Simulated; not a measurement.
# NaCl, response to strain

The parent structure is NaCl in the rock salt structure (space group Fm-3m, No. 225).

```yaml
crystal:
  lattice:
    - [0.00000, 2.80073, 2.80073]
    - [2.80073, 0.00000, 2.80073]
    - [2.80073, 2.80073, 0.00000]
  atoms:
    - { symbol: Na, position: [0.00000, 0.00000, 0.00000] }
    - { symbol: Cl, position: [0.50000, 0.50000, 0.50000] }
```

Cartesian axes are those of the cell as printed.

Strains are applied to the cell and any free atomic positions relax.

Computed with PBEsol/PAW, no spin-orbit coupling.

Notes on the quantities. energy relative to the base: free energy F.

```tsv
uniaxial strain ε_zz (%)	energy relative to the base (meV/atom)
0	0.0
0.5	0.1
1	0.3
1.5	?
2	1.4
2.5	2.1
3	2.9
```

Task: Fit ΔE = Aε² + Bε³ (ε in %) to the rows shown and predict the withheld row.

Result: Least squares on the printed values gives A = 0.387 and B = -0.021 meV/atom (largest residual 0.1 meV/atom); this predicts 0.8 meV/atom, and the run gives 0.8 meV/atom, in agreement.

No phonon test of stability was made.
